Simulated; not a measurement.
A 80-atom cell of Te vacancy in hexagonal Ge2Sb2Te5 (Kooi stacking), charge 0, off equilibrium (a step of a relaxation). Method: PBE-D3(BJ), PAW (plane waves to 420 eV). 2×2×2 Γ-centred k-points, no spin polarisation. The relaxation began from host sites, with small random moves.

```
80
Lattice="12.699 0.000 0.000 -6.350 10.998 0.000 0.000 0.000 16.831" Properties=species:S:1:pos:R:3 pbc="T T T"
Te    -0.004    -0.035    -0.048
Te     0.000     2.445     9.759
Te     2.124     1.228     7.085
Te     2.115     1.223    13.480
Ge     0.000     2.446    15.135
Ge     2.093     1.252     1.754
Sb     0.002     0.131     5.319
Sb     0.002    -0.004    11.479
Te    -2.146     3.689    -0.051
Te    -2.154     6.119     3.381
Te    -2.115     6.104     9.757
Te     0.009     4.901     7.087
Te     0.000     4.888    13.483
Ge    -2.124     6.103    15.122
Ge    -0.036     4.810     1.742
Sb    -1.951     3.591     5.289
Sb    -2.115     3.669    11.481
Te    -4.235     7.331     0.004
Te    -4.238     9.743     3.381
Te    -4.239     9.779     9.754
Te    -2.124     8.553     7.079
Te    -2.114     8.558    13.490
Ge    -4.241     9.762    15.126
Ge    -2.126     8.548     1.720
Sb    -4.230     7.322     5.352
Sb    -4.236     7.335    11.472
Te     4.204     0.018     0.042
Te     4.261     2.470     3.381
Te     4.228     2.448     9.756
Te     6.352     1.232     7.081
Te     6.351     1.218    13.492
Ge     4.234     2.458    15.122
Ge     6.363     1.233     1.724
Sb     4.228    -0.001     5.374
Sb     4.222    -0.003    11.476
Te     2.146     3.684    -0.049
Te     2.149     6.121     3.386
Te     2.120     6.103     9.758
Te     4.176     4.850     7.027
Te     4.234     4.894    13.479
Ge     2.122     6.113    15.125
Ge     4.230     4.895     1.688
Sb     1.992     3.601     5.282
Sb     2.119     3.664    11.478
Te    -0.004     7.293     0.039
Te    -0.001     9.779     3.350
Te    -0.001     9.774     9.765
Te     2.121     8.556     7.082
Te     2.111     8.559    13.490
Ge     0.003     9.767    15.132
Ge     2.121     8.543     1.714
Sb     0.001     7.339     5.365
Sb     0.002     7.326    11.483
Te     8.498     0.019     0.039
Te     8.444     2.469     3.380
Te     8.471     2.447     9.759
Te    10.577     1.226     7.089
Te    10.582     1.222    13.485
Ge     8.456     2.454    15.116
Ge    10.631     1.215     1.762
Sb     8.466     0.014     5.361
Sb     8.467    -0.002    11.472
Te     6.351     3.668     0.004
Te     6.350     6.113     3.355
Te     6.351     6.106     9.702
Te     8.534     4.854     7.033
Te     8.462     4.890    13.482
Ge     6.350     6.108    15.136
Ge     8.459     4.886     1.702
Sb     6.379     3.667     5.354
Sb     6.345     3.668    11.473
Te     4.234     7.334     0.005
Te     4.241     9.741     3.379
Te     4.239     9.780     9.758
Te     6.347     8.617     7.040
Te     6.348     8.548    13.482
Ge     4.239     9.767    15.123
Ge     6.354     8.549     1.687
Sb     4.217     7.319     5.347
Sb     4.245     7.333    11.468
```

**Question.** Which atoms (counted from 1) feel the largest forces, and how much energy is released by the end of this relaxation?

**Answer.** 
| atom | Fx | Fy | Fz | size (eV/Å) |
|---|---|---|---|---|
| Sb79 | 0.12 | -0.04 | 0.18 | 0.22 |
| Sb70 | -0.08 | 0.11 | 0.15 | 0.20 |
| Sb25 | -0.13 | -0.02 | 0.16 | 0.20 |
| Te37 | -0.14 | -0.09 | -0.11 | 0.20 |
| Te9 | 0.10 | -0.05 | 0.16 | 0.19 |
| Te10 | 0.15 | -0.10 | -0.07 | 0.19 |
| Ge15 | 0.03 | 0.16 | -0.09 | 0.18 |
| Te36 | -0.10 | -0.02 | 0.15 | 0.18 |
| Te45 | 0.01 | -0.14 | 0.10 | 0.18 |
| Te55 | 0.16 | -0.05 | -0.06 | 0.18 |
| Ge6 | 0.12 | -0.08 | -0.09 | 0.17 |
| Te27 | -0.12 | 0.07 | 0.09 | 0.16 |
| Te1 | 0.00 | 0.10 | 0.13 | 0.16 |
| Ge60 | -0.11 | -0.05 | -0.11 | 0.16 |
| Te54 | 0.11 | 0.06 | 0.10 | 0.16 |
| Te73 | 0.01 | 0.14 | -0.06 | 0.15 |
| Te19 | -0.02 | 0.13 | -0.05 | 0.15 |
| Te28 | -0.12 | -0.05 | -0.06 | 0.14 |
| Sb43 | -0.10 | -0.07 | 0.00 | 0.12 |
| Sb16 | 0.10 | -0.07 | -0.03 | 0.12 |
| Sb26 | -0.05 | -0.07 | -0.08 | 0.12 |
| Sb80 | 0.03 | -0.06 | -0.07 | 0.10 |
| Te57 | 0.07 | 0.05 | -0.04 | 0.10 |
| Te12 | 0.00 | -0.08 | -0.05 | 0.10 |
| Sb7 | -0.02 | 0.09 | -0.03 | 0.09 |
| Sb71 | 0.01 | 0.05 | -0.07 | 0.09 |
| Te3 | -0.07 | 0.04 | -0.01 | 0.08 |
| Te75 | 0.01 | -0.04 | -0.07 | 0.08 |
| Sb34 | 0.02 | 0.01 | -0.07 | 0.07 |
| Te39 | 0.04 | 0.02 | -0.04 | 0.06 |
| Sb61 | 0.00 | -0.06 | -0.01 | 0.06 |
| Ge42 | 0.02 | -0.02 | 0.05 | 0.05 |
| Ge50 | 0.00 | 0.00 | -0.05 | 0.05 |
| Ge68 | 0.00 | -0.01 | 0.05 | 0.05 |
| Ge59 | -0.03 | -0.04 | 0.00 | 0.05 |
| Ge78 | 0.00 | 0.00 | 0.05 | 0.05 |
| Ge23 | 0.05 | 0.00 | 0.01 | 0.05 |
| Te64 | -0.01 | -0.01 | -0.05 | 0.05 |
| Te65 | 0.00 | 0.01 | 0.04 | 0.05 |
| Sb8 | -0.01 | 0.04 | 0.01 | 0.04 |
| Ge32 | 0.03 | -0.04 | 0.00 | 0.04 |
| Sb53 | 0.01 | -0.02 | -0.03 | 0.04 |
| Sb62 | 0.02 | 0.03 | 0.01 | 0.04 |
| Te67 | -0.01 | 0.02 | -0.03 | 0.04 |
| Te72 | -0.01 | 0.00 | -0.04 | 0.04 |
| Te4 | 0.02 | -0.02 | 0.02 | 0.04 |
| Ge51 | -0.01 | 0.02 | 0.02 | 0.03 |
| Te21 | 0.02 | -0.01 | 0.03 | 0.03 |
| Te11 | -0.01 | 0.03 | 0.01 | 0.03 |
| Te38 | 0.00 | 0.03 | 0.01 | 0.03 |
| Te31 | -0.01 | -0.03 | 0.01 | 0.03 |
| Ge33 | -0.03 | -0.01 | 0.00 | 0.03 |
| Te66 | -0.02 | 0.02 | -0.02 | 0.03 |
| Te22 | 0.02 | 0.02 | 0.01 | 0.03 |
| Te48 | -0.01 | 0.01 | -0.02 | 0.03 |
| Te74 | -0.01 | -0.01 | -0.03 | 0.03 |
| Te13 | 0.01 | 0.03 | 0.01 | 0.03 |
| Te46 | 0.01 | 0.00 | 0.03 | 0.03 |
| Ge24 | 0.01 | 0.02 | 0.01 | 0.03 |
| Sb17 | 0.00 | -0.02 | -0.01 | 0.03 |
| Te18 | 0.00 | 0.00 | -0.03 | 0.03 |
| Te76 | 0.01 | 0.00 | -0.02 | 0.02 |
| Ge41 | 0.00 | 0.02 | 0.00 | 0.02 |
| Te49 | -0.02 | 0.00 | 0.01 | 0.02 |
| Ge5 | -0.01 | -0.02 | 0.01 | 0.02 |
| Ge14 | 0.00 | 0.02 | 0.01 | 0.02 |
| Sb35 | 0.01 | 0.02 | 0.00 | 0.02 |
| Sb52 | 0.01 | 0.01 | -0.02 | 0.02 |
| Ge77 | -0.02 | 0.01 | 0.01 | 0.02 |
| Te29 | 0.02 | -0.01 | 0.01 | 0.02 |
| Te63 | -0.01 | 0.00 | -0.02 | 0.02 |
| Ge69 | -0.01 | 0.02 | 0.01 | 0.02 |
| Te56 | -0.02 | 0.00 | 0.01 | 0.02 |
| Te47 | -0.01 | 0.00 | -0.01 | 0.02 |
| Te58 | -0.01 | -0.01 | 0.00 | 0.02 |
| Te30 | 0.00 | -0.01 | 0.01 | 0.02 |
| Te20 | 0.01 | -0.01 | -0.01 | 0.02 |
| Sb44 | -0.01 | 0.00 | 0.00 | 0.01 |
| Te40 | 0.01 | 0.00 | -0.01 | 0.01 |
| Te2 | 0.00 | 0.00 | 0.00 | 0.01 |
Relaxation lowers the energy by 0.20 eV.
